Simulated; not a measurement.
# Unnamed-code run on BaLiF3 (P4mm, 5 atoms in the cell): self-consistent single point

Method: PBEsol, default PAW files made with PBE (plane waves; the unnamed code).

This input was run:

Unnamed-code input:
```yaml
crystal:
  lattice:
    - [3.976614, 0.000000, 0.000000]
    - [0.000000, 3.976614, 0.000000]
    - [0.000000, 0.000000, 3.976614]
  atoms:
    - { symbol: Ba, position: [0.000000, 0.000000, 0.012574] }
    - { symbol: Li, position: [0.500000, 0.500000, 0.500000] }
    - { symbol: F, position: [0.000000, 0.500000, 0.500000] }
    - { symbol: F, position: [0.500000, 0.000000, 0.500000] }
    - { symbol: F, position: [0.500000, 0.500000, 0.000000] }
basis:
  ecutwfc: 420.0 eV
kpoints:
  mp_grid: { grid: [6, 6, 6] }
hamiltonian:
  xc: pbesol
  pseudopotentials: { kind: paw }
scf:
  occupations: { method: fixed }
output:
  forces: true
  eigenvalues: true
  stress: true
```

The program printed (abridged):

```
WARN dft: RAYON_NUM_THREADS=1 ignored (pool sized by the plan → 1); use --threads N
Pseudopotentials: kind: paw
Pseudopotential: Ba, paw, valence charge 10
Pseudopotential: Li, paw, valence charge 3
Pseudopotential: F, paw, valence charge 7
Crystal: 5 atoms, lattice volume = 62.884 Å³
Basis set: ecut = 420 eV, 1237 PW (Γ), exchange–correlation on 54×54×54 points (8 copies of the dense FFT grid, shifted against one another)
Bands: 22, of which v1, the nominal top of the filled ones, is band 17 counted from 1 (16 counted from 0)
Symmetry: 8 space group operations
Space group: P4mm (ITA 99), of the structure as read, at distance tolerance 4.0e-5 Å
k-points: 40 of 216 (time reversal used)
PAW frozen core: Ba, regenerated for the run's functional, and the local potential with it
PAW frozen core: F, regenerated for the run's functional, and the local potential with it
Initial density: superposition of atomic densities (neutral atoms: chi_scale 0, normalization atom), corrected by the library's trained network
Initial wavefunctions: pseudopotential atomic-orbital guess
Eigensolver: davidson
Functional: x = pbesol(κ = 0.804, μ = 0.12345679012345678), c = pbesol(β = 0.046)
SCF iter   1: F=—  HF=-8476.188848 eV  |F-HF|=—  |Δ(HF+E_count)|=         —  Δρ=1.48e-2  dr2=8.67e-2  ethr=1.77e-3  ⟨swp⟩=5.0  Hψ=3949  notcnv=0  defer=110
all-band conjugate gradients solve this SCF's bands
preconditioner: auto → Resta (q_TF=auto, 2.463 Å⁻¹)
SCF iter   2: F=—  HF=-8476.161957 eV  |F-HF|=—  |Δ(HF+E_count)|=   2.69e-2  Δρ=2.58e-3  dr2=1.42e-3  ethr=2.55e-4  ⟨swp⟩=2.0  Hψ=1783  notcnv=0  defer=115
SCF iter   3: F=—  HF=-8476.161776 eV  |F-HF|=—  |Δ(HF+E_count)|=   1.81e-4  Δρ=1.00e-3  dr2=4.11e-4  ethr=4.19e-6  ⟨swp⟩=2.2  Hψ=1546  notcnv=0  defer=119
SCF iter   4: F=—  HF=-8476.161847 eV  |F-HF|=—  |Δ(HF+E_count)|=   7.19e-5  Δρ=2.14e-4  dr2=1.75e-5  ethr=1.21e-6  ⟨swp⟩=2.1  Hψ=1570  notcnv=0  defer=116
SCF iter   5: F=—  HF=-8476.162421 eV  |F-HF|=—  |Δ(HF+E_count)|=   5.74e-4  Δρ=2.59e-5  dr2=3.67e-7  ethr=5.15e-8  ⟨swp⟩=2.0  Hψ=1512  notcnv=0  defer=97
SCF iter   6: F=-8476.162422 eV  HF=-8476.162422 eV  |F-HF|=2.52e-8  |Δ(HF+E_count)|=   5.63e-7  Δρ=1.02e-5  dr2=4.24e-8  ethr=2.94e-10  ⟨swp⟩=12.8  Hψ=6666  notcnv=0
SCF 1 converged in 6 iterations: F = -8476.162422 eV  dr2 = 4.24e-8
SCF converged after 6 iterations
Free energy (F): -8476.162422 eV
Harris-Foulkes:  -8476.162422 eV  (|F-HF|=2.52e-8)
Internal energy: -8476.162422 eV  (E = F + TS)
E sigma→0 (E₀):  -8476.162422 eV
Fermi energy:    4.891623 eV
--- Per-component energies (eV) ---
  E_band       = -146.781496
  E_kinetic    = 812.649685
  E_local      = -1900.314028  (includes V_loc(G=0)·N_el)
  E_nonlocal   = 246.397333
  E_hartree    = 699.190556
  E_xc         = -416.650247
  E_vxc        = -457.937529  (∫ρ·V_xc dr)
  E_paw        = -5740.883185  (= ΣΔE_a)
  E_vpaw       = -245.967090  (= ΣTr[D̂ρ^β])
  E_aug_tail   = 0.006169  (compensation charges beyond the density's cutoff)
  E_ewald      = -2176.837465
  E_core_change = 0.278761  (= ΣΔE_core)
  E_smearing   = -0.000000  (= −TS)
  E_closure    = 0.000000  (closes the sum)
  Σ components = -8476.162422   (vs F -8476.162422, Δ=0.00e0)
--- Forces (eV/Å), atoms counted from 1 ---
  atom   1  Ba    -0.00000000     0.00000000    -0.12820466
  atom   2  Li     0.00000000     0.00000000     0.05747093
  atom   3  F      0.00000000     0.00000000     0.01758407
  atom   4  F      0.00000000     0.00000000     0.01758407
  atom   5  F      0.00000000     0.00000000     0.03556327
  max |Σ_I F_I| component: 2.32e-6 eV/Å
--- Stress (GPa, compression-positive) ---
       -0.989543       0.000000       0.000000
        0.000000      -0.989543       0.000000
       -0.000000       0.000000      -0.963570
  P = ⅓ Tr σ = -0.9809 GPa (-9.809 kbar)
  The stress holds the Pulay correction. Without it, at fixed plane waves, as pw.x and ABINIT print it: P = -1.6017 GPa
--- Band table (eV; the first three rows and the last of 40) ---
  k-point 0: bands = ["-35.1627", "-18.5428", "-14.6193", "-14.2564", "-14.2517", "-3.5232", "-3.5232", "-3.5199", "2.9845", "2.9854", "2.9854", "4.0165", "4.0188", "4.0188", "4.8909", "4.8916", "4.8916", "11.4974", "11.5001", "12.9818", "14.7982", "14.8050"]
  k-point 1: bands = ["-35.1623", "-18.5025", "-14.6490", "-14.3018", "-14.2531", "-3.5075", "-3.4726", "-3.4726", "2.9365", "2.9365", "3.0380", "3.8918", "3.9674", "3.9674", "4.6419", "4.8064", "4.8064", "11.8417", "11.9816", "13.5745", "14.8914", "15.0435"]
  k-point 2: bands = ["-35.1615", "-18.4180", "-14.7311", "-14.3824", "-14.2466", "-3.4839", "-3.3667", "-3.3667", "2.7685", "2.7685", "3.2104", "3.6626", "3.9895", "3.9895", "4.1394", "4.5908", "4.5908", "12.5678", "12.9586", "15.1059", "15.2351", "15.5012"]
  k-point 39: bands = ["-35.1580", "-18.1880", "-14.5126", "-14.5126", "-14.5047", "-4.1587", "-4.1548", "-4.1548", "2.2120", "3.9430", "3.9430", "3.9431", "4.6838", "4.6878", "4.7228", "4.7289", "4.7289", "12.9288", "12.9300", "12.9300", "16.9070", "16.9330"]…
```

The run converged in 6 iterations.

The starting cell comes from a database of computed structures (which also holds hypothetical and non-ambient phases and stackings), without a prior relaxation at this level. Its lattice was rescaled by up to half a per cent. One atom was moved a little off its site on purpose. The unnamed code's pressure includes its estimate of the finite-basis (Pulay) stress. Without the estimate this run gives -1.60 GPa.
